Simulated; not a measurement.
## Point defect In interstitial in bixbyite In2O3

Calculation: PBE, PAW (plane waves to 420 eV). The supercell holds 80 host sites (1×1×1 repeats of a cell of 80 atoms), with a 2×2×2 Γ-centred k-point sampling for the final energies. Site at the start: void with 6O nearest. Finite-size correction: monopole term and site-potential alignment. Dielectric constants: PBE linear response of the host. Host gap at this level: 0.94 eV. A cell of this size leaves errors of a few tenths of an eV. Levels are measured in PBE's own, too narrow, gap. Spin–orbit coupling is left out, which matters for these heavy elements. Each state is the lowest found from its start.

Formation energies E_f are given with the Fermi level at the valence-band maximum. Chemical conditions: In-rich (Δμ(In) = 0.00 eV; only phases computed here count, gases as isolated molecules at 0 K); O-rich (Δμ(In) = -3.89 eV; only phases computed here count, gases as isolated molecules at 0 K). Reference phases: In: tetragonal indium.

The name describes the start; the neighbours show where the atoms ended.

Charges with a result: +3, +2, +1, 0. Others weren't obtained, and one of them could lie lower, also by skipping a charge.

```csv
charge,moment (μB),point group,largest move off a lattice site (Å),neighbours of the last In atom of the defect at the end (Å),image correction with alignment (eV),"E_f, In-rich (eV)","E_f, O-rich (eV)"
+3,not spin-polarised,C3i,0.29,"O 2.19, O 2.19, O 2.19, O 2.19, O 2.19, O 2.19",2.24,-0.79,3.10
+2*,quenched,C3i,0.29,"O 2.20, O 2.20, O 2.20, O 2.20, O 2.20, O 2.20",–,–,–
+1*,not spin-polarised,C3i,0.29,"O 2.21, O 2.21, O 2.21, O 2.21, O 2.21, O 2.21",–,–,–
0*,quenched,C3i,0.27,"O 2.29, O 2.29, O 2.29, O 2.29, O 2.29, O 2.29",–,–,–
```

* At this level the carrier isn't localised at the defect: at charge +2 electrons occupy the conduction band; at charge +1 electrons occupy the conduction band; at charge 0 electrons occupy the conduction band. Such a state is shallow or no state of the defect, and this cell gives it no level.

Point groups are those of the whole cell at tolerances of 0.03 and 0.1 Å ("near" where only the looser one holds); none is given for unsettled states.

Starting moments that weren't kept: charge +2 began with 1 μB and ended with 0.0; charge 0 began with 1 μB and ended with 0.0.

Not the lowest form: the same atoms on another site or from another start ended lower, by 0.49 eV at charge +3.

Flagged in the runs: a host whose relaxation on this sampling wasn't shown to rest, a strain field that reaches the edge of the cell, host ions not shown at rest.
